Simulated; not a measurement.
# What O → S does to IrO2

The reference is IrO2 in the rutile structure (space group P4_2/mnm, No. 136; a = 4.529 Å, c = 3.180 Å).

Perturbation: S takes the place of O on all its sites; the structure is relaxed again.

Calculations: DFT with PBE, PAW potentials and a 420 eV plane-wave cutoff, no SOC, earlier PAW set. k-mesh 9×9×13 (Γ-centred); smearing 0.05 eV (Fermi–Dirac), for the changed cell.

- Volume per atom = 17.87 Å³ (base 10.87 Å³)
- Lattice parameter a = 5.370 Å (base 4.529 Å)
- c/a ratio = 0.692 (base 0.702)
- Shortest interatomic distance = 2.342 Å (base 1.976 Å)
- Band gap = zero (base zero)

Stability against distortions was not tested. As relaxed here, IrS2 is a hypothetical phase, not in the database extracts checked. No Hubbard U is applied, and correlation can decide whether such a compound is a metal. All final runs are without spin polarisation. IrS2 has a high density of states at the Fermi level and may be magnetic at this level.
